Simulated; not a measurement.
(Ge)7/(AlAs)7 zinc blende (110) superlattice on GaAs (the substrate's cell is 0.1 % off cubic on its mesh, so the two in-plane strains differ), space group Pmm2.

```yaml
crystal:
  lattice:
    - [4.06417, 0.00000, 0.00000]
    - [0.00000, 5.74176, 0.00000]
    - [0.00000, 0.00000, 28.48118]
  atoms:
    - { symbol: Ge, position: [0.00000, 0.99700, 0.00212] }
    - { symbol: Ge, position: [0.50000, 0.24673, 0.99909] }
    - { symbol: Ge, position: [0.50000, 0.48271, 0.07219] }
    - { symbol: Ge, position: [0.00000, 0.73335, 0.07192] }
    - { symbol: Ge, position: [0.00000, 0.98555, 0.14345] }
    - { symbol: Ge, position: [0.50000, 0.23589, 0.14384] }
    - { symbol: Ge, position: [0.50000, 0.48536, 0.21524] }
    - { symbol: Ge, position: [0.00000, 0.73578, 0.21524] }
    - { symbol: Ge, position: [0.00000, 0.98555, 0.28703] }
    - { symbol: Ge, position: [0.50000, 0.23589, 0.28663] }
    - { symbol: Ge, position: [0.50000, 0.48271, 0.35829] }
    - { symbol: Ge, position: [0.00000, 0.73335, 0.35856] }
    - { symbol: Ge, position: [0.00000, 0.99700, 0.42835] }
    - { symbol: Ge, position: [0.50000, 0.24673, 0.43138] }
    - { symbol: Al, position: [0.50000, 0.50731, 0.50157] }
    - { symbol: As, position: [0.00000, 0.75878, 0.50223] }
    - { symbol: Al, position: [0.00000, 0.01488, 0.57298] }
    - { symbol: As, position: [0.50000, 0.26351, 0.57357] }
    - { symbol: Al, position: [0.50000, 0.51321, 0.64440] }
    - { symbol: As, position: [0.00000, 0.76272, 0.64401] }
    - { symbol: Al, position: [0.00000, 0.01310, 0.71524] }
    - { symbol: As, position: [0.50000, 0.26249, 0.71524] }
    - { symbol: Al, position: [0.50000, 0.51321, 0.78608] }
    - { symbol: As, position: [0.00000, 0.76272, 0.78647] }
    - { symbol: Al, position: [0.00000, 0.01488, 0.85750] }
    - { symbol: As, position: [0.50000, 0.26351, 0.85690] }
    - { symbol: Al, position: [0.50000, 0.50731, 0.92890] }
    - { symbol: As, position: [0.00000, 0.75878, 0.92825] }
```

Computed with PBE (plane waves to 420 eV, PAW). No spin–orbit coupling; PBE gaps are too small against experiment. Its k-point mesh 8×6×1, Fermi–Dirac width 0.01 eV.

**Question.** List the levels next to the gap at Γ of this cell's own (folded) zone, from the top of the valence band (the table ends after a fixed count of bands, which can cut a degenerate set).

**Answer.** 
| band | E − E_v (eV) |
|---|---|
| v4 | -0.256 |
| v3 | -0.253 |
| v2 | -0.228 |
| v1 | 0.000 |
| c1 | 0.195 |
| c2 | 0.683 |
| c3 | 0.961 |
| c4 | 1.016 |
